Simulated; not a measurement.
# Mg(Ti,Ge)O3: Mg$_{4}$Ti$_{3}$GeO$_{12}$

A 20-atom cell of Mg(Ti,Ge)O3 started in the ilmenite structure, site fractions Ti 0.750, Ge 0.250, short-range order -0.33 in the first shell of the mixed sites (0 is random, a negative value favours unlike neighbours), space group P1 at the end.

Levels used, each named beside its values: PBE (plane waves to 420 eV, PAW); PBE with spin-orbit coupling (plane waves to 420 eV, PAW); HSE06 (plane waves to 420 eV, PAW). Geometries and values that name no level are of the first. Values not marked SOC have no spin–orbit coupling; the runs are not spin-polarised; PBE gaps are too small against experiment. Its k-point mesh 5×4×3, Fermi–Dirac width 0.01 eV. HSE06 ran on meshes of its own (3×3×2); its edges and gaps are taken over the mesh and over extra points off it, mostly where PBE has its edges.

The volume per atom comes out as 10.42 Å³ and the Mg–O bonds is 2.124 Å on average, from 2.039 to 2.211 (24). The O–Ti bonds is 1.994 Å on average, from 1.857 to 2.141 (18). The Mg–Ti distance (neighbouring cations, not a bond) is 3.290 Å on average, from 2.935 to 3.426 (12), the Ge–O bonds is 1.951 Å on average, from 1.861 to 2.045 (6) and the check of the structure type comes out as not passed: over a tenth of the atoms count other neighbours than the ideal type within 1.2 times their shortest bond (scaled by covalent radii), so no mixing enthalpy is given. The PBE gap over the mesh and listed points off it comes out as 3.41 eV and the HSE06 gap (3×3×2 mesh) is 5.11 eV. The PBE+SOC gap over the mesh and listed points off it is 3.42 eV. On the 5×4×3 mesh alone the PBE gap is 3.45 eV without and 3.44 eV with spin–orbit coupling, so the slight rise from 3.41 to 3.42 eV comes from the k-point sampling, not from the coupling.

```
CELL_PARAMETERS angstrom
      2.54136    -4.40192     0.00037
      2.54112     1.46678     4.66199
     -5.07708    -2.93175     4.65860
ATOMIC_POSITIONS crystal
  Mg 0.99966 0.28582 0.64644
  Mg 0.50059 0.78659 0.13968
  Mg 0.99965 0.71174 0.35297
  Mg 0.49920 0.20868 0.85673
  Ge 0.00159 0.70346 0.85275
  Ti 0.49765 0.21209 0.35441
  Ti 0.99560 0.28871 0.14548
  Ti 0.50349 0.79085 0.64484
  O  0.36942 0.15361 0.58981
  O  0.86297 0.65064 0.08479
  O  0.63365 0.84584 0.41148
  O  0.13926 0.35968 0.91043
  O  0.83234 0.34666 0.39154
  O  0.32501 0.84535 0.89398
  O  0.16320 0.65930 0.60992
  O  0.66848 0.15206 0.10649
  O  0.80657 0.97729 0.75862
  O  0.30631 0.48342 0.25999
  O  0.19441 0.02030 0.24259
  O  0.70095 0.51791 0.74708
```
